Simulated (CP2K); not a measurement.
CP2K 2026.2, DFT, PBE, Gaussian and plane waves, DZVP-MOLOPT bases, GTH-PBE potentials: WSe2 sheet, 3x3, atoms displaced (W9Se18), 27 atoms. Basis and mesh were picked for this test and aren't claimed converged.

```yaml
cell: 9.84, 9.84, 23.34 Å; 90, 90, 120°
distance_to_the_nearest_atom: 2.44 to 2.53 Å
SCF method: diagonalisation with mixing (no OT or OUTER_SCF section)
task: scf
basis: W=DZVP-MOLOPT-SR-GTH-q14 Se=DZVP-MOLOPT-SR-GTH-q6
GLOBAL/RUN_TYPE: ENERGY_FORCE
GLOBAL/PRINT_LEVEL: LOW
QS/METHOD: GPW
QS/EPS_DEFAULT: 1e-12
MGRID/CUTOFF: 400 Ry
MGRID/REL_CUTOFF: 50 Ry
SCF/SCF_GUESS: ATOMIC
SCF/EPS_SCF: 1e-06
SCF/MAX_SCF: 150
SCF/DIAGONALIZATION/ALGORITHM: STANDARD
SCF/MIXING/METHOD: BROYDEN_MIXING
SCF/MIXING/ALPHA: 0.4
SCF/MIXING/NBUFFER: 8
KPOINTS/SCHEME: MONKHORST-PACK 2 2 1
KPOINTS/GAMMA_CENTERED: T
GLOBAL/PREFERRED_DIAG_LIBRARY: ELPA (default)
SCF/MIXING/BETA: 0.5 (default)
MGRID/NGRIDS: 4 (default)
basis_functions: 468
```

Machine: one whole node, AMD EPYC (Zen 5), 96 cores on 1 socket, no SMT, 12 L3 cache groups; 94 cores' worth of CPU time may be used.

Run on 64 ranks, it takes 17 s from launch to exit:

```bash
OMP_NUM_THREADS=1 mpirun -np 64 cp2k.psmp -i run.inp
```

From its output:

```
 DBCSR| CPU Multiplication driver                                           BLAS (U)
 DBCSR| MPI: Number of processes                                              64
 DBCSR| OMP: Max number of threads                                             1
 GLOBAL| Run type                                                   ENERGY_FORCE
 GLOBAL| FFT library                                                       FFTW3
 GLOBAL| Diagonalization library                                            ELPA
 GLOBAL| Matrix multiplication library                                     COSMA
 GLOBAL| Grid backend                                                       AUTO
 GLOBAL| Total number of message passing processes                            64
 GLOBAL| Number of threads for this process                                    1
                             - Atoms:                                         27
                             - Spherical basis functions:                    468
                        Mixing method:                            BROYDEN_MIXING
 Number of electrons:                                                        234
 Number of occupied orbitals:                                                117
 Number of molecular orbitals:                                               117
 Number of orbital functions:                                                468
 MEMORY| Estimated peak process memory [MiB]                                 471
...
 SUBROUTINE                       CALLS  ASD         SELF TIME        TOTAL TIME
                                MAXIMUM       AVERAGE  MAXIMUM  AVERAGE  MAXIMUM
 CP2K                                 1  1.0    0.007    0.009   15.555   15.558
 qs_forces                            1  2.0    0.000    0.000   15.467   15.470
 qs_energies                          1  3.0    0.000    0.001   15.126   15.129
 scf_env_do_scf                       1  4.0    0.000    0.000   14.817   14.821
 scf_env_do_scf_inner_loop           36  5.0    0.002    0.006   14.817   14.821
 rebuild_ks_matrix                   37  6.9    0.000    0.000    6.970    6.973
 qs_ks_build_kohn_sham_matrix        37  7.9    0.005    0.006    6.969    6.973
 qs_ks_update_qs_env                 36  6.0    0.000    0.000    6.775    6.778
 sum_up_and_integrate                37  8.9    0.000    0.001    5.215    5.226
 integrate_v_rspace                  37  9.9    0.001    0.001    5.206    5.217
 qs_rho_update_rho_low               37  6.0    0.000    0.000    5.056    5.060
 calculate_rho_elec                  37  7.0    0.005    0.006    5.056    5.060
 density_rs2pw                       37  8.0    0.001    0.001    3.892    4.547
 grid_integrate_task_list            37 10.9    0.820    4.401    0.820    4.401
 mp_waitany                       14532 12.4    3.641    4.315    3.641    4.315
 grid_collocate_task_list            37  8.0    1.124    4.235    1.124    4.235
 mp_alltoall_d11v                  6975 10.3    3.687    4.234    3.687    4.234
 transfer_rs2pw                     149  9.0    0.001    0.002    3.548    4.207
 rs_gather_matrices                  37 10.9    0.003    0.004    3.593    4.154
 transfer_rs2pw_200                  38  9.9    0.070    0.111    3.397    4.058
 qs_scf_new_mos_kp                   36  6.0    0.000    0.000    2.097    2.102
 do_general_diag_kp                  36  7.0    0.002    0.003    2.097    2.102
 fft_wrap_pw1pw2                    665 11.0    0.005    0.006    1.747    1.914
 fft_wrap_pw1pw2_200                443 12.3    0.078    0.124    1.624    1.791
 fft3d_ps                           665 13.0    0.566    0.695    1.362    1.615
 cp_cfm_geeig                        36  8.0    0.000    0.000    1.481    1.495
 qs_vxc_create                       37  8.9    0.001    0.001    1.430    1.463
 xc_vxc_pw_create                    37  9.9    0.014    0.016    1.430    1.462
 mp_alltoall_z22v                   665 15.0    0.658    1.226    0.658    1.226
 cp_cfm_heevd                        36  9.0    0.000    0.000    1.208    1.222
 cp_cfm_heevd_base                   36 10.0    1.208    1.222    1.208    1.222
 xc_pw_derive                       222 11.9    0.001    0.001    0.953    1.146
 potential_pw2rs                     37 10.9    0.001    0.001    0.793    0.806
 xc_rho_set_and_dset_create          37 10.9    0.018    0.023    0.772    0.798
 xc_pw_divergence                    37 10.9    0.000    0.001    0.624    0.761
 x_to_yz                            294 14.0    0.066    0.079    0.433    0.650
 yz_to_x                            223 14.4    0.038    0.053    0.325    0.647
 transfer_pw2rs                     149 11.9    0.001    0.002    0.606    0.606
 gspace_mixing                       35  6.0    0.005    0.005    0.596    0.596
 copy_dbcsr_to_fm                   710  7.8    0.003    0.003    0.545    0.586
 broyden_mixing                      35  7.0    0.426    0.458    0.456    0.466
 transfer_pw2rs_200                  38 12.8    0.102    0.134    0.432    0.436
 dbcsr_desymmetrize_deep           1294  8.4    0.009    0.010    0.391    0.429
 mp_alltoall_i22                   2300  9.7    0.378    0.426    0.378    0.426
 write_kpoints_restart               36  6.0    0.001    0.001    0.389    0.394
 cp_fm_write_unformatted            126  7.0    0.032    0.324    0.053    0.348
```

Each time is the median wall time of two to five repeats, run one at a time on the otherwise empty machine; start-up is included. Processes are pinned to neighbouring cores unless said otherwise. The build: conda-forge: MPICH, OpenMP, OpenBLAS, FFTW, ScaLAPACK, ELPA, COSMA, DBCSR on BLAS; another build can shift the numbers. Scratch files lie in a memory file system.

### Question
What holds this run back, and which change relieves it on the same cores with the result kept within 1.0 meV/atom in energy, 10 meV/Å in forces (largest component)?

### Answer
The largest part is message passing and waiting (mp_*), 50 % of the time from launch to exit. Inside it, the own time of mp_alltoall_d11v takes 3.7 s of 8.5 s. One change that relieves it (others may too): going from 64 ranks to 16 ranks × 4 threads, the fastest of the measured ones that keep the result: 17 s to 10 s (1.6× as fast). The largest move is in message passing and waiting (mp_*): 8.5 s to 2.7 s. These two results differ by: energy equal as printed, forces (largest component) under 0.001 meV/Å. Others tried: 4 ranks × 16 threads (20 s). 3 planned settings were not run, for want of time.
